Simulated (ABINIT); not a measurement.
## Convergence study of the SCF threshold for BAs (R3m, 2 atoms in the cell)

```
BAs
1.0
    0.00000     2.38283     2.38283
    2.38283     0.00000     2.38283
    2.38283     2.38283     0.00000
B As
1 1
Direct
  0.00606   0.00606   0.00606
  0.25000   0.25000   0.25000
```

Computed with PBE, PAW (JTH v2.0 PBE PAW) (plane waves; ABINIT).

Base settings: pseudos = [B.GGA_PBE-JTH.xml, As.GGA_PBE-JTH.xml]; ecut = 20 Ha; pawecutdg = 40 Ha; occopt = 3; tsmear = 0.02 eV; ngkpt = 5 5 5; nshiftk = 1; shiftk = 0 0 0; potentials = JTH v2.0 PBE PAW; nband = 14.

In this ladder: tolvrs = default.

The mesh stays at the base's, so the ladder's end is converged at best in this setting alone.

Only quantities that move along the ladder and can be compared are tabulated.

These are the values that this program gave, and no reference: the one-centre exchange-correlation terms come from a truncated expansion.

The count of work is k-points × plane waves × bands × iterations; it is no time. 

The starting cell has typed, rounded lattice constants, without a prior relaxation at this level. Its lattice was rescaled by up to half a per cent. One atom was moved a little off its site on purpose. In the base run, with a pressure of about 4 GPa the cell is away from its equilibrium volume at this level.

```tsv
toldfe	pressure (GPa)	largest difference of a force vector from the last step's (eV/Å)	count of work / last
0.0037 Ha	0.81	0.029	0.093
0.00037 Ha	2.93	0.006	0.11
3.7e-05 Ha	2.93	0.006	0.11
3.7e-06 Ha	4.16	0.003	0.15
3.7e-07 Ha	4.25	0.001	0.17
3.7e-08 Ha	4.22	0.001	0.19
3.7e-09 Ha	4.20	0.000	0.20
3.7e-10 Ha	4.20	0.000	0.22
3.7e-12 Ha	4.19	0.000	0.33
3.7e-14 Ha	4.19	0.000	1.0
```

Coarsest toldfe that holds the forces within 0.005 eV/Å of the last step, with all finer ones: 3.7e-06 Ha, at 0.15 of the last step's count of work; the step before is off by 0.006 eV/Å.

Coarsest toldfe that holds the pressure within 0.2 GPa of the last step, with all finer ones: 3.7e-06 Ha, at 0.15 of the last step's count of work; the step before is off by 1.3 GPa.

Two neighbours can agree and both be off: 0.00037 Ha and 3.7e-05 Ha differ by 0.00 GPa in the pressure, yet lie about 1.3 GPa from the last step.
